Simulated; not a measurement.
## Point defect Mn_Al in corundum

All values below come from PBE, PAW (plane waves to 420 eV). Cell: 120 sites, 2×2×1; final energies on a 2×2×2 Γ-centred mesh. Site at the start: the Al site. Energies of charged states are corrected for periodic images (point charge plus alignment at distant sites). Dielectric constants: PBE linear response of the host. Host gap at this level: 5.85 eV. These values are not converged in cell size to better than tenths of an eV. PBE underestimates the host's gap, which shifts levels and can delocalise carriers. Spin–orbit coupling is left out, and no Hubbard U is applied to the open shells. Each state is the lowest found from its start.

Formation energies E_f are given with the Fermi level at the valence-band maximum. Chemical conditions: Al-rich (Δμ(Al) = 0.00 eV, Δμ(Mn) = -1.24 eV, bounded by MnAl12 (Im-3); only phases computed here count, gases as isolated molecules at 0 K). Reference phases: Al: fcc Al, Mn: fcc-type Mn, layered antiferromagnet.

```
charge         moment (μB)  point group  largest move off a lattice site (Å)  image correction with alignment (eV)  E_f, Al-rich (eV)  above the lowest spin state (eV)
------  ------------------  -----------  -----------------------------------  ------------------------------------  -----------------  --------------------------------
+1                     3.0           C3                                 0.07                                  0.26               2.88                              0.00
+1                     3.0           C3                                 0.07                                  0.26               2.88                              0.00
0                      4.0           C1                                 0.17                                  0.00               5.28                              0.00
0†      not spin-polarised            –                                 0.06                                  0.00               6.52                              1.24
−1                     5.0           C3                                 0.20                                  0.09               8.54                              0.00
−1                     1.0           C3                                 0.11                                  0.10               9.66                              1.12
−2†             fractional            –                                 0.15                                  0.55                  –                              0.00
−2†     not spin-polarised            –                                 0.16                                  0.56                  –                              0.02
```

† Not settled in this cell, so no level is given: charge −2: fractional moment, a level filled in part, level within 0.1 eV of a band edge or past it.

Point groups are those of the whole cell at tolerances of 0.03 and 0.1 Å ("near" where only the looser one holds); none is given for unsettled states.

Starting moments that weren't kept: charge +1 began with 1 μB and ended with 3.0; charge −2 began with 4 μB and ended with 0.2.

Transition levels above the valence-band maximum: ε(+1/0) = 2.40 eV; ε(0/−1) = 3.26 eV. With a charge missing or unsettled, these needn't be thermodynamic levels.

Flagged in the runs: a host whose relaxation on this sampling wasn't shown to rest.

All states together cost around 6 core-hours (rough).
